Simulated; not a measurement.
For Li₂O₂ (P6₃/mmc, No. 194), PBE-D4 (PAW) gives:

- lattice constant a = 3.135 Å
- lattice parameter c = 7.626 Å
- enthalpy of formation = -1.482 eV/atom

**Question.** What does r²SCAN (plane waves, PAW) give for the same quantities?

**Answer.** 
- lattice constant a: 3.112 Å (shrinks by 0.7 %)
- lattice parameter c: 7.594 Å (shrinks by 0.4 %)
- formation enthalpy: -1.528 eV/atom (moves by -0.046 eV/atom)

Changes are worked out from the printed values.

Unless a cell is named, each level is at its own relaxed cell (PBE-D4 8.12, r²SCAN 7.96 Å³/atom).

Caveats: the relaxation could not lower the start's symmetry, so the cell can be a saddle point above a distorted one (PBE-D4, r²SCAN). The program's density-functional and Hartree–Fock values are scalar-relativistic unless marked +SOC, with PAW data made under PBE.
